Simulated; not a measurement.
TiAl (1 0 1) on corundum In2O3 (0 0 1), one O vacancy in the substrate at each interface (film strained to the substrate, started from cuts of the bulks and a machine-learned relaxation)

A periodic stack without vacuum, TiAl (1 0 1) on corundum In2O3 (0 0 1), one O vacancy in the substrate at each interface (film strained to the substrate, started from cuts of the bulks and a machine-learned relaxation): substrate slab In12O16, film Ti8Al8, surface cells [[0, 1], [-1, 0]] and [[2, 0], [1, 1]], film strained by -2.5 and -1.3 %, outermost planes In/In and AlTi/AlTi as cut, which need not be the usual terminations and can put a slab off its formula.

The start was prepared with a machine-learned potential, and the result is one local minimum, with the in-plane cell held and forces under 0.04 eV/Å; the film can end far from its bulk form.

Computed with PBE (plane waves to 420 eV, PAW). Scalar-relativistic, without spin–orbit coupling; the runs are not spin-polarised; PBE gaps are too small against experiment. Its k-point mesh 6×6×1, Fermi–Dirac width 0.05 eV.

The interface area is 26.9 Å², the period is 26.00 Å and the gaps between the outermost planes at the two interfaces comes out as -0.29 and -0.28 Å. The In–Ti contacts across the interfaces within 1.22 times the sum of covalent radii is 6, mean 3.30 Å and the O–Ti contacts across the interfaces within 1.22 times the sum of covalent radii comes out as 6, mean 1.87 Å. The Al–In contacts across the interfaces within 1.22 times the sum of covalent radii comes out as 2, mean 3.01 Å and the Al–O contacts across the interfaces within 1.22 times the sum of covalent radii is 2, mean 1.89 Å.

```
CELL_PARAMETERS angstrom
      5.57508     0.00281     0.08681
      2.78743     4.83061    -0.06796
     -0.53700    -3.02025    26.06980
ATOMIC_POSITIONS crystal
  In 0.68490 0.65221 0.10129
  In 0.99082 0.01692 0.15256
  In 0.36655 0.32833 0.05684
  In 0.30145 0.39175 0.20915
  O  0.94852 0.40766 0.17231
  O  0.63913 0.99824 0.17211
  O  0.98169 0.94206 0.07101
  O  0.35490 0.69060 0.17368
  O  0.15193 0.13777 0.99216
  In 0.93414 0.12808 0.30372
  In 0.25817 0.48046 0.32933
  In 0.62538 0.74287 0.23313
  In 0.56724 0.86691 0.39989
  O  0.21152 0.87308 0.36485
  O  0.98076 0.73504 0.26840
  O  0.91295 0.47218 0.36461
  O  0.27854 0.13753 0.26825
  O  0.61303 0.17585 0.36477
  O  0.58043 0.43320 0.26815
  In 0.20772 0.59366 0.48056
  In 0.52718 0.96748 0.53168
  In 0.89200 0.21813 0.42395
  In 0.87898 0.29109 0.57656
  O  0.24588 0.20484 0.45935
  O  0.46793 0.49531 0.64076
  O  0.55855 0.61131 0.46173
  O  0.10236 0.67282 0.56132
  O  0.83797 0.91912 0.45985
  Ti 0.08874 0.70580 0.62952
  Ti 0.58939 0.71854 0.68430
  Al 0.09282 0.21272 0.68145
  Al 0.61076 0.19913 0.68091
  Ti 0.22787 0.45352 0.76954
  Ti 0.72527 0.45792 0.77353
  Al 0.22532 0.95295 0.77092
  Al 0.73175 0.95073 0.77166
  Ti 0.36727 0.17618 0.85931
  Ti 0.86552 0.18085 0.86334
  Al 0.36266 0.68107 0.86186
  Al 0.86700 0.68363 0.86126
  Ti 0.49568 0.91467 0.94842
  Ti 0.98754 0.92348 0.00312
  Al 0.49310 0.42079 0.95159
  Al 0.99776 0.43361 0.95193
```
